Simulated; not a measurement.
System: HgO (P3₁21, No. 152, 6 atoms in the cell; start mp-7826; a measured phase of this formula has another space group). Method: r²SCAN0 (PAW).

Settings: plane-wave cutoff 520 eV, 9×9×4 k mesh (along the axes of the cell as run), Fermi–Dirac smearing 0.01 eV, scalar-relativistic PAW data made under PBE.

Cell (relaxed with PBEsol):

```yaml
crystal:
  lattice:
    - [3.61582, 0.00000, 0.00000]
    - [-1.80791, 3.13139, 0.00000]
    - [0.00000, 0.00000, 8.73896]
  atoms:
    - { symbol: Hg, position: [0.23411, 0.23411, 0.50000] }
    - { symbol: Hg, position: [0.76589, 0.00000, 0.83333] }
    - { symbol: Hg, position: [0.00000, 0.76589, 0.16667] }
    - { symbol: O, position: [0.54954, 0.54954, 0.00000] }
    - { symbol: O, position: [0.45046, 0.00000, 0.33333] }
    - { symbol: O, position: [0.00000, 0.45046, 0.66667] }
```

What does this level give for the band gap and smallest direct gap on the k points sampled?


- band gap = 3.54 eV
- smallest direct gap on the k points sampled = 3.74 eV

Note: cell and atoms aren't relaxed at this level (largest force component 0.25 eV/Å, pressure -1.2 GPa).

Spin–orbit coupling is not included.

The result took roughly 17 core-minutes.

A start named mp-… is a Materials Project structure, which need not be a measured phase.

The program is a first-principles code.
